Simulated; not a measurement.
Density of states at the Fermi level (states/eV per atom) in related cells

Cell A: Ti (hcp, P6₃/mmc), 2 atoms in the cell; spin state with PBE: run without spin, k-point mesh 24×24×14 on the run's own vectors. Conventional cell: a = 2.9391 Å, b = 2.9391 Å, c = 4.6556 Å, α = 90.00°, β = 90.00°, γ = 120.00°.

Cell B: Ti (bcc, Im-3m), 1 atom in the cell; spin state with PBE: run without spin, k-point mesh 26×26×26 on the run's own vectors. Conventional cell: a = b = c = 3.260 Å, α = β = γ = 90.00°. This is titanium's high-temperature phase; at 0 K it is dynamically unstable, and here it is held bcc by symmetry.

All numbers come from an electronic-structure code, plane waves with PAW, the program's default PAW set, cutoff 500 eV (420 eV for the PBE relaxations). The structures are at rest with PBE; other levels are single points on them. Neutral cells; Fermi-Dirac smearing of at most 0.10 eV in the solids, energies taken to zero width. The lattices are those relaxed with PBE, so at other levels the solids can be strained. A dispersion term ran beside these levels; it doesn't touch the electrons. Both spins, broadened by a Gaussian of 0.2 eV on the run's mesh.

```
cell  r2SCAN
----  ------
A       0.99
B        2.2
```

With r2SCAN the value of B exceeds that of A by 1.21 states/eV per atom.
